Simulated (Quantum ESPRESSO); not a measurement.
**Worked example: self-consistent single point of LuHO2 (Pmn2_1, 8 atoms in the cell) in Quantum ESPRESSO**

Method: LDA (PZ), PSlibrary ultrasoft (LDA) pseudopotentials (plane waves; Quantum ESPRESSO).

The input file:

```fortran
&CONTROL
   calculation = 'scf'
   prefix = 'luho2'
   outdir = './tmp'
   pseudo_dir = './'
   tprnfor = .true.
   tstress = .true.
/
&SYSTEM
   ibrav = 8
   A = 3.3585100000
   B = 4.7290900000
   C = 5.3065000000
   nat = 8
   ntyp = 3
   ecutwfc = 55
   ecutrho = 440
   occupations = 'smearing'
   smearing = 'fd'
   degauss = 0.000734986
/
&ELECTRONS
   conv_thr = 1.0d-10
   mixing_beta = 0.3
/
ATOMIC_SPECIES
Lu   174.9668  Lu.pz-spdn-rrkjus_psl.1.0.0.UPF
H      1.0080  H.pz-rrkjus_psl.1.0.0.UPF
O     15.9990  O.pz-n-rrkjus_psl.1.0.0.UPF
ATOMIC_POSITIONS {crystal}
Lu    0.0000000000    0.7214500000    0.9841300000
Lu    0.5000000000    0.2785500000    0.4841300000
H     0.5000000000    0.1876800000    0.9617100000
H     0.0000000000    0.8123200000    0.4617100000
O     0.5000000000    0.0151700000    0.8508200000
O     0.0000000000    0.9848300000    0.3508200000
O     0.0000000000    0.5155100000    0.6261200000
O     0.5000000000    0.4844900000    0.1261200000
K_POINTS {automatic}
7 5 4  0 0 0
```

Output (repeated stretches shortened):

```
     file Lu.pz-spdn-rrkjus_psl.1.0.0.UPF: wavefunction(s)  5P renormalized
     G-vector sticks info
     --------------------
     sticks:   dense  smooth     PW     G-vecs:    dense   smooth      PW
     Sum        1985     983    287                88643    31277    4903

     bravais-lattice index     =            8
     lattice parameter (alat)  =       6.3467  a.u.
     unit-cell volume          =     568.7599 (a.u.)^3
     number of atoms/cell      =            8
     number of atomic types    =            3
     number of electrons       =        48.00
     number of Kohn-Sham states=           29
     kinetic-energy cutoff     =      55.0000  Ry
     charge density cutoff     =     440.0000  Ry
     scf convergence threshold =      1.0E-10
     mixing beta               =       0.3000
     number of iterations used =            8  plain     mixing
     Exchange-correlation= LDA
                           (   1   1   0   0   0   0   0)

     crystal axes: (cart. coord. in units of alat)
               a(1) = (   1.000000   0.000000   0.000000 )
               a(2) = (   0.000000   1.408092   0.000000 )
               a(3) = (   0.000000   0.000000   1.580016 )

     reciprocal axes: (cart. coord. in units 2 pi/alat)
               b(1) = (  1.000000  0.000000  0.000000 )
               b(2) = (  0.000000  0.710181  0.000000 )
               b(3) = (  0.000000  0.000000  0.632905 )

     ./Lu.pz-spdn-rrkjus_psl.1.0.0.UPF
     Pseudo is Ultrasoft + core correction, Zval = 11.0
     Using radial grid of 1271 points,  6 beta functions with:
     Q(r) pseudized with 0 coefficients

     ./H.pz-rrkjus_psl.1.0.0.UPF
     Pseudo is Ultrasoft, Zval =  1.0
     Using radial grid of  929 points,  2 beta functions with:
     Q(r) pseudized with 0 coefficients

     ./O.pz-n-rrkjus_psl.1.0.0.UPF
     Pseudo is Ultrasoft + core correction, Zval =  6.0
     Using radial grid of 1095 points,  4 beta functions with:
     Q(r) pseudized with 0 coefficients

     atomic species   valence    mass     pseudopotential
     Lu               11.00   174.96680     Lu( 1.00)
     H                 1.00     1.00800     H ( 1.00)
     O                 6.00    15.99900     O ( 1.00)

      4 Sym. Ops. (no inversion) found ( 2 have fractional translation)

   Cartesian axes

     site n.     atom                  positions (alat units)
         1        Lu     tau(   1) = (   0.0000000   1.0158677   1.5549413  )
         2        Lu     tau(   2) = (   0.5000000   0.3922239   0.7649332  )
         3        H      tau(   3) = (   0.5000000   0.2642706   1.5195173  )
         4        H      tau(   4) = (   0.0000000   1.1438210   0.7295093  )
         5        O      tau(   5) = (   0.5000000   0.0213608   1.3443093  )
         6        O      tau(   6) = (   0.0000000   1.3867309   0.5543013  )
         7        O      tau(   7) = (   0.0000000   0.7258853   0.9892797  )
         8        O      tau(   8) = (   0.5000000   0.6822063   0.1992716  )

     number of k points=    36  Fermi-Dirac smearing, width (Ry)=  0.0007
                       cart. coord. in units 2pi/alat
        k(    1) = (   0.0000000   0.0000000   0.0000000), wk =   0.0142857
        k(    2) = (   0.0000000   0.0000000   0.1582262), wk =   0.0285714
        k(    3) = (   0.0000000   0.0000000  -0.3164525), wk =   0.0142857
   [... 33 lines left out ...]

     Dense  grid:    88643 G-vectors     FFT dimensions: (  48,  60,  72)

     Smooth grid:    31277 G-vectors     FFT dimensions: (  30,  45,  48)

     Initial potential from superposition of free atoms

     starting charge      47.9718, renormalised to      48.0000

     Self-consistent Calculation

     iteration #  1     ecut=    55.00 Ry     beta= 0.30
     Davidson diagonalization with overlap
     ethr =  1.00E-02,  avg # of iterations =  2.0

     total energy              =    -382.44726229 Ry
     estimated scf accuracy    <       1.86637658 Ry

     iteration #  2     ecut=    55.00 Ry     beta= 0.30
     Davidson diagonalization with overlap
     ethr =  3.89E-03,  avg # of iterations =  2.0

     total energy              =    -382.68644739 Ry
     estimated scf accuracy    <       0.14946720 Ry

     iteration #  3     ecut=    55.00 Ry     beta= 0.30
     Davidson diagonalization with overlap
     ethr =  3.11E-04,  avg # of iterations =  5.8

     total energy              =    -382.77734080 Ry
     estimated scf accuracy    <       0.09364244 Ry

   [... 13 blocks of this kind left out ...]

     iteration # 17     ecut=    55.00 Ry     beta= 0.30
     Davidson diagonalization with overlap
     ethr =  5.45E-13,  avg # of iterations =  1.0

     total energy              =    -382.78425627 Ry
     estimated scf accuracy    <          3.6E-10 Ry

     iteration # 18     ecut=    55.00 Ry     beta= 0.30
     Davidson diagonalization with overlap
     ethr =  5.45E-13,  avg # of iterations =  2.5

     End of self-consistent calculation

          k = 0.0000 0.0000 0.0000 (  3913 PWs)   bands (ev):

   -45.6929 -45.6816 -16.9064 -16.8556 -16.5202 -16.4884 -16.3544 -16.2859
   -10.8193 -10.3578  -7.9352  -7.7897   0.7537   2.1076   3.3923   4.3117
     4.9370   4.9730   5.0468   5.7804   5.9489   6.2633   6.3394   6.5918
    11.5240  12.1488  13.6027  14.2028  14.3005

          k = 0.0000 0.0000 0.1582 (  3926 PWs)   bands (ev):

   -45.6912 -45.6833 -16.8672 -16.8184 -16.5647 -16.5574 -16.3444 -16.2959
   -10.6592 -10.3275  -8.0005  -7.9064   0.9593   1.9320   3.7184   4.3535
     4.9814   4.9817   4.9926   5.6724   5.7912   6.1086   6.1973   6.2492
    12.1134  12.3652  13.6787  14.1533  14.2877

   [... 34 blocks of this kind left out ...]

     the Fermi energy is     8.0108 ev

!    total energy              =    -382.78425627 Ry
     estimated scf accuracy    <          5.2E-11 Ry
     smearing contrib. (-TS)   =       0.00000000 Ry
     internal energy E=F+TS    =    -382.78425627 Ry

     The total energy is F=E-TS. E is the sum of the following terms:
     one-electron contribution =     -77.32800037 Ry
     hartree contribution      =      63.00526880 Ry
     xc contribution           =    -142.94097496 Ry
     ewald contribution        =    -225.52054974 Ry

     convergence has been achieved in  18 iterations

     Forces acting on atoms (cartesian axes, Ry/au):

     atom    1 type  1   force =     0.00000000   -0.00363332   -0.00158276
     atom    2 type  1   force =     0.00000000    0.00363332   -0.00158276
     atom    3 type  2   force =     0.00000000    0.02293083    0.01681574
     atom    4 type  2   force =     0.00000000   -0.02293083    0.01681574
     atom    5 type  3   force =    -0.00000000   -0.02857680   -0.01628346
     atom    6 type  3   force =     0.00000000    0.02857680   -0.01628346
     atom    7 type  3   force =     0.00000000   -0.00499106    0.00105048
     atom    8 type  3   force =     0.00000000    0.00499106    0.00105048

     Total force =     0.062163     Total SCF correction =     0.000004

          total   stress  (Ry/bohr**3)                   (kbar)     P=      -82.18
  -0.00065877   0.00000000   0.00000000          -96.91        0.00        0.00
   0.00000000  -0.00046911   0.00000000            0.00      -69.01        0.00
   0.00000000   0.00000000  -0.00054802            0.00        0.00      -80.62

   JOB DONE.
```

The run converged in 18 iterations.

The starting cell comes from a database of computed structures (which also holds hypothetical and non-ambient phases and stackings), without a prior relaxation at this level. With a pressure of about -8 GPa the cell is away from its equilibrium volume at this level.

Cost on one core of a shared machine: roughly 80 s.
